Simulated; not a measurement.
**Sensitivity of a calculation on KAl2 (Fd-3m, 6 atoms in the cell) to its settings**

```yaml
crystal:
  lattice:
    - [0.00000, 4.44189, 4.44189]
    - [4.44189, 0.00000, 4.44189]
    - [4.44189, 4.44189, 0.00000]
  atoms:
    - { symbol: Al, position: [0.12500, 0.12500, 0.12500] }
    - { symbol: Al, position: [0.62500, 0.12500, 0.12500] }
    - { symbol: Al, position: [0.12500, 0.62500, 0.12500] }
    - { symbol: Al, position: [0.12500, 0.12500, 0.62500] }
    - { symbol: K, position: [0.75000, 0.75000, 0.75000] }
    - { symbol: K, position: [0.50000, 0.50000, 0.50000] }
```

Base run A: the program with PBE, self-consistent single point.

Its settings: kpoints.mp_grid.grid = 7 7 7; hamiltonian.xc = pbe; hamiltonian.pseudopotentials = {kind: paw} (the program's default PAW files); scf.occupations.method = cold; scf.occupations.width = 0.05 eV.

The starting cell was generated: these elements placed on a structure prototype, without a prior relaxation; it need not be a known phase or ordering of this composition. In the base run, with a pressure of about -4 GPa the cell is away from its equilibrium volume at this level. The program's pressure includes its estimate of the finite-basis (Pulay) stress.

ΔF is the free energy per atom less that of run A. 

These are the values that this program gave, and no reference: the k-point sampling is not converged at these meshes, and a shifted mesh can lack the symmetry of the crystal.

Run A gave: pressure (GPa) -3.85; largest force (eV/Å) 0.000; k-points 20; valence electrons 30.

Runs:
- B: scf.occupations.width: 0.05 eV → 0.025 eV
- C: kpoints.mp_grid.shift: default → 0.5 0.5 0.5
- D: kpoints.mp_grid.grid: 7 7 7 → 5 5 5; scf.occupations.width: 0.05 eV → 0.03 eV
- E: scf.convergence.dr2_threshold: default (1e-07 eV) → 0.01 eV
- F: 2 x 2 x 1 supercell, mesh divided and rounded up; kpoints.mp_grid.grid: 7 7 7 → 4 4 7
- G: crystal.symmetry.detect: default → false
- H: scf.mixing.preconditioner: default (the program chose Kerker) → kerker
- I: scf.mixing.algorithm: default (the program chose MSR1) → msr1
- J: scf.mixing.algorithm: default (the program chose MSR1) → anderson; scf.mixing.beta: default → 0.2

Q: What does run C change against A?

A: The free energy drops by 2.4 meV/atom, the pressure goes from -3.85 to -3.73 GPa and the largest force goes from 0.000 to 0.011 eV/Å. This force is an artefact: the shifted mesh lacks the cubic symmetry of the crystal, which holds all forces at zero. The changes in energy and pressure come from k-point sampling that is not converged.

```
run  ΔF (meV/atom)  pressure (GPa)  largest force (eV/Å)  k-points  valence electrons
---  -------------  --------------  --------------------  --------  -----------------
A             0.00           -3.85                 0.000        20                 30
B            -0.05           -3.85                 0.000        20                 30
C             -2.4           -3.73                 0.011        44                 30
D            -12.5           -3.70                 0.000        10                 30
E             0.02           -3.85                 0.000        20                 30
F            -1.60           -3.80                 0.001        37                120
G             0.00           -3.85                 0.000       172                 30
H             0.00           -3.85                 0.000        20                 30
I             0.00           -3.85                 0.000        20                 30
J             0.00           -3.85                 0.000        20                 30
```

Keys are those of the program.
